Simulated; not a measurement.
Strongest site found for H on several surfaces, against ½ H2(g).

Method: PBE (plane waves to 420 eV, PAW).

Counted are starts at which the adsorbate stayed whole and on top. Thin slabs; no dispersion, zero-point or thermal terms; negative values mean binding.

```tsv
surface, area an adsorbate	bonded to	E_ads (eV)	shortest bond to the host (Å)
fcc Au (111), 30 Å²	3 Au	0.17	1.89
hcp Co, ferromagnetic (0001), 22 Å²	3 Co	-0.54	1.74
fcc Ni, ferromagnetic (111), 21 Å²	3 Ni	-0.56	1.70
fcc Al (111), 7 Å²	3 Al	(withheld)	1.94
monolayer 1H MoS2 basal plane, 79 Å²	S	(withheld)	1.40
fcc Au (111), 7 Å²	3 Au	0.26	1.88
rock-salt TiC (100) (C + Ti on top), 9 Å²	C + Ti	-0.14	1.13
wurtzite AlN (10-10) (Al + N on top), 31 Å²	N	(withheld)	1.03
hexagonal WC (0001) (W on top), 30 Å²	3 W	-0.89	1.97
```

### Question
Complete the blanks.

### Answer

- fcc Al (111), 7 Å², E_ads (eV): 0.33
- monolayer 1H MoS2 basal plane, 79 Å², E_ads (eV): 1.88
- wurtzite AlN (10-10) (Al + N on top), 31 Å², E_ads (eV): -0.23
